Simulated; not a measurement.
Base system: PbSe in the rock salt structure (space group Fm-3m, No. 225).

```
PbSe
1.0
    0.00000     3.02042     3.02042
    3.02042     0.00000     3.02042
    3.02042     3.02042     0.00000
Pb Se
1 1
Cartesian
  0.00000   0.00000   0.00000
  3.02042   3.02042   3.02042
```

Cartesian axes are those of the cell as printed.

Computed with LDA, scalar-relativistic without spin-orbit coupling.

Strains are applied to the cell and any free atomic positions relax; under biaxial strain the out-of-plane vector relaxes too.

One change was made to it. Results:

```csv
quantity,base,after
energy relative to the base (free energy F),0 meV/atom,+2.7 meV/atom
shortest interatomic distance,3.020 Å,3.016 Å
"valley order (the lowest conduction-band minima on the path, energy above the VBM, named in the base's zone)","L along ⟨111⟩ 0.05 eV; a point along ⟨110⟩, about 0.6 Å⁻¹ from Γ 0.94 eV","L along [1-1-1] 0.11 eV; a point along [1-10], about 0.6 Å⁻¹ from Γ 0.98 eV"
"pressure (mean of the normal stresses, compression positive)",0.0 GPa,-1.0 GPa
```

Q: Name the change that was made.
A) biaxial strain +1.00 %, plane normal [001], relaxed out of plane
B) biaxial strain +2.50 %, plane normal [001], relaxed out of plane
C) biaxial strain +2.00 %, plane normal [001], relaxed out of plane
D) biaxial strain −0.50 %, plane normal [001], relaxed out of plane
E) biaxial strain +3.00 %, plane normal [001], relaxed out of plane

A: A, biaxial strain +1.00 %, plane normal [001], relaxed out of plane. For comparison, the valley order in the other runs: biaxial strain +2.50 %, plane normal [001], relaxed out of plane gives L along [1-1-1] 0.18 eV; a point along [1-10], about 0.6 Å⁻¹ from Γ 1.04 eV; biaxial strain +2.00 %, plane normal [001], relaxed out of plane gives L along [1-1-1] 0.16 eV; a point along [1-10], about 0.6 Å⁻¹ from Γ 1.02 eV; biaxial strain +3.00 %, plane normal [001], relaxed out of plane gives L along [1-1-1] 0.19 eV; a point along [1-10], about 0.6 Å⁻¹ from Γ 1.06 eV; biaxial strain −0.50 %, plane normal [001], relaxed out of plane gives L along [1-1-1] 0.01 eV; a point along [1-10], about 0.6 Å⁻¹ from Γ 0.91 eV.

With Pb present, leaving out spin-orbit coupling can change the band edges. The levels and masses belong to the bands next to the band gap. Whether these cells are dynamically stable was not tested. The final runs are not spin-polarised.
